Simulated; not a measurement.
## What biaxial strain −0.83 %, plane normal [111], relaxed out of plane does to BN

Base system: BN in the zinc blende structure (space group F-43m, No. 216; a = 3.606 Å). Axes: x, y, z lie along the cube axes.

One thing is altered: biaxial strain −0.83 %, plane normal [111], relaxed out of plane (Cartesian); in-plane vectors clamped, the third vector and the atoms free.

All numbers come from PBEsol (PAW, scalar-relativistic without spin-orbit coupling). Γ-centred 16×16×16 mesh, Fermi–Dirac width 0.05 eV.

The volume per atom shrinks by 0.09 Å³, from 5.86 Å³ to 5.77 Å³ and the space group goes from F-43m (No. 216) to R3m (No. 160). The energy goes up by 2.7 meV/atom and the pressure (mean of the normal stresses, compression positive) goes from zero to 6.10 GPa. The band gap drops by 0.01 eV, from 4.30 eV to 4.29 eV and the gap character amounts to indirect, Γ → F. The valence-band top at Γ (three highest levels, from the VBM) goes from 0.00, 0.00, 0.00 eV to 0.00, 0.00, -0.06 eV and the out-of-plane strain is +0.14 %. The ratio −ε⊥/ε∥ is 0.17 and the mean in-plane stress (compression positive) comes out as +9.1 GPa.

No phonon test of stability was made. Labels are those of the standard path for the cell's own space group.
